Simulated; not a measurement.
Structure of molten Si$_{26}$O$_{36}$C$_{8}$ (periodic cell): The frame is taken from the liquid, at a set temperature of 3300 K (mean kinetic temperature of the stretch 3250 K), run with the CHGNet potential and a short-range wall. O atoms were pushed apart under 1.9 Å during the dynamics, to hinder bonds among them. The volume is set by the preparation, not predicted. It is a model cell: composition and starting density were chosen by hand, and all elements were melted together. Levels lie close to the Fermi energy in this frame, and no moments were tried. The stretch lasted under a few ps.

```xyz
70
Lattice="9.8656 0.0000 0.0000 0.0000 9.8656 0.0000 0.0000 0.0000 9.8656" Properties=species:S:1:pos:R:3 pbc="T T T"
Si     0.5395     6.4586     0.1504
Si     4.3761     5.6182     6.4259
Si     7.2618     7.3340     3.9366
Si     5.4751     3.1156     5.8622
Si     1.1275     9.6198     5.4284
Si     9.3439     8.3022     1.4258
Si     1.1835     3.4798     0.3252
Si     2.5779     8.7652     2.1616
Si     9.2939     5.1416     4.5222
Si     6.6220     2.5514     0.4789
Si     8.0561     2.1954     7.4625
Si     8.9558     2.8403     2.4752
Si     0.0636     0.7922     9.6997
Si     6.0225     6.9869     5.9988
Si     3.3216     7.2449     9.2484
Si     8.2928     4.7560     9.6150
Si     5.9429     8.2688     1.4401
Si     7.2775     0.7898     9.1223
Si     6.6681     1.3973     2.7255
Si     3.0136     2.0725     2.9319
Si     3.7685     6.1239     3.1176
Si     9.4786     7.6376     7.2971
Si     8.2903     5.7407     7.3542
Si     8.7348     0.2923     4.1856
Si     2.5887     2.6431     6.4577
Si     3.8384     3.7297     1.2730
O      2.7137     3.1632     9.7733
O      7.9095     4.1246     1.2053
O      0.5789     3.1587     2.0317
O      8.0361     6.1758     4.5504
O      6.1019     0.0112     1.7140
O      2.7161     9.6384     0.1706
O      7.1838     0.4695     4.1258
O      6.6941     8.3623     5.1419
O      3.1193     4.8841     2.2561
O      5.4330     4.4979     6.4493
O      4.5549     8.1406     0.1930
O      3.4108     0.2778     2.8409
O      9.6311     2.6018     9.5142
O      4.0683     9.5526     7.5439
O      9.0243     0.1341     1.2244
O      6.7061     6.6829     7.6114
O      0.9625     8.3950     6.6036
O      4.3925     7.9984     6.1524
O      0.6369     7.0080     8.5468
O      1.6641     5.3944     7.0017
O      4.1312     5.7522     4.4485
O      7.6207     2.0212     1.7996
O      6.3458     2.0232     6.7419
O      9.5876     0.4810     5.5746
O      8.7757     4.1835     7.8347
O      8.1894     8.3907     3.0370
O      1.2556     8.2685     2.7114
O      6.9065     7.8295     0.0709
O      1.3946     5.2101     0.4391
O      6.0913     6.8115     2.6458
O      5.2650     3.1133     0.7658
O      8.7073     0.0572     8.7735
O      8.6719     4.0434     3.6463
O      9.4085     1.3230     3.2708
O      3.7822     2.7849     5.5168
O      3.5801     7.4361     2.5502
C      1.8916     0.5315     0.5756
C      5.7717     2.8819     3.6042
C      1.6620     1.1877     7.1740
C      1.6239     4.1080     7.2900
C      8.2247     7.1775     0.4229
C      4.3916     2.8672     2.9687
C      3.7882     8.4075     7.3724
C      0.9968     1.5933     8.1472
```

The numbers are results of PBE, scalar-relativistic without spin-orbit coupling (plane waves to 420 eV, PAW), not measurements. Sampling: the zone centre alone; Fermi-Dirac width 0.1 eV; no spin polarisation. One k-point is coarse where levels lie close to the Fermi energy, as here: forces can move by some tenths of an eV/Å on a denser mesh.

Q: What static pressure (without the ions' kinetic part) does the frame have on this sampling and cutoff?

A: 7.37 GPa

Q: List the forces that the calculation returns.

A: 
```csv
atom,Fx,Fy,Fz
Si1,-3.07,3.45,1.55
Si2,-4.43,3.76,-0.92
Si3,-3.14,3.52,-3.39
Si4,0.00,-7.12,-5.08
Si5,3.75,-1.20,1.96
Si6,-0.34,-0.59,0.78
Si7,-2.68,0.70,1.49
Si8,5.03,3.05,1.54
Si9,3.10,1.34,2.52
Si10,5.59,1.48,-4.05
Si11,-1.23,0.73,-1.09
Si12,1.41,1.76,1.99
Si13,0.43,0.77,-0.98
Si14,-0.39,4.49,2.64
Si15,1.82,1.54,-0.93
Si16,-0.62,1.24,0.00
Si17,-1.20,-2.09,-3.37
Si18,-2.21,-1.46,-1.63
Si19,-7.96,-6.67,9.51
Si20,-6.29,-5.50,-0.15
Si21,-0.33,-5.45,-3.50
Si22,3.33,1.46,1.03
Si23,-2.42,0.39,0.41
Si24,0.07,-1.74,1.05
Si25,-4.41,-0.63,2.48
Si26,-1.89,-2.52,0.79
O27,2.15,0.58,2.01
O28,-0.06,-0.33,0.07
O29,1.88,1.00,-3.66
O30,0.58,-1.43,0.70
O31,-0.04,0.80,1.76
O32,1.22,-1.51,-0.12
O33,-2.42,3.11,-1.57
O34,0.28,-3.13,0.13
O35,0.95,1.12,-1.36
O36,3.35,-1.09,1.94
O37,1.04,-1.03,2.17
O38,-1.26,-1.62,-0.90
O39,0.49,1.17,3.76
O40,-0.94,2.30,1.64
O41,2.06,-1.42,-0.76
O42,1.26,-0.84,-2.78
O43,-1.17,-0.56,-0.95
O44,-0.33,-1.98,0.78
O45,-0.36,0.97,-2.13
O46,-0.05,-6.70,0.89
O47,1.21,-2.50,8.20
O48,5.01,2.20,-3.90
O49,0.37,1.69,-0.50
O50,-4.54,0.31,-0.30
O51,-0.90,-0.64,-0.05
O52,2.65,0.54,0.03
O53,-4.39,-0.14,-0.15
O54,2.06,-1.37,2.24
O55,0.57,-4.86,0.06
O56,0.60,3.06,-0.01
O57,-3.35,2.46,-1.16
O58,1.66,-0.56,-0.40
O59,-1.60,-4.66,-2.59
O60,0.85,3.96,-1.83
O61,4.22,0.01,-0.34
O62,-1.57,8.23,-3.26
C63,-2.95,2.07,0.20
C64,-3.00,-1.57,-0.42
C65,2.91,0.31,-3.79
C66,0.45,5.81,-1.00
C67,-1.13,1.88,-0.32
C68,8.79,2.92,2.62
C69,2.16,-0.73,-0.68
C70,-0.63,-2.54,1.09
```
(forces in eV/Å)
